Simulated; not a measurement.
System: CsCl-type TiCo. Method: PBEsol (PAW).

Run with plane-wave cutoff 520 eV, 18×18×18 k mesh, Fermi–Dirac smearing 0.05 eV, no spin polarisation, scalar-relativistic PAW data made under PBE.

A third-order Birch–Murnaghan fit to the energies gives V0 = 12.616 Å³/atom, B0 = 196 GPa, B′ = 4.1.

```csv
V (Å³/atom),P (GPa)
11.860,(withheld)
12.113,8.66
12.365,4.10
12.617,-0.02
12.870,(withheld)
13.122,(withheld)
13.374,(withheld)
```

Problem. Estimate the withheld pressures from this fit; the answers are the runs' own values.

Solution. 
- 11.860, P (GPa): 13.72
- 12.870, P (GPa): -3.74
- 13.122, P (GPa): -7.10
- 13.374, P (GPa): -10.14

The formula P = (3/2) B0 (x^(7/3) − x^(5/3)) [1 + (3/4)(B′ − 4)(x^(2/3) − 1)] with x = V0/V meets the computed pressures within 0.03 GPa when these rounded values are put in.

Measured, for comparison: bulk modulus 154 GPa, equilibrium volume per atom 13.43 Å³/atom (room temperature, no zero-point or thermal correction; as tabulated in Yamada et al. (2019), arXiv:1910.09660). Computed less measured: bulk modulus +27 %, equilibrium volume per atom about -6 %.

The computed numbers hold no vibrational or temperature effects.

The result took roughly 60 core-seconds.
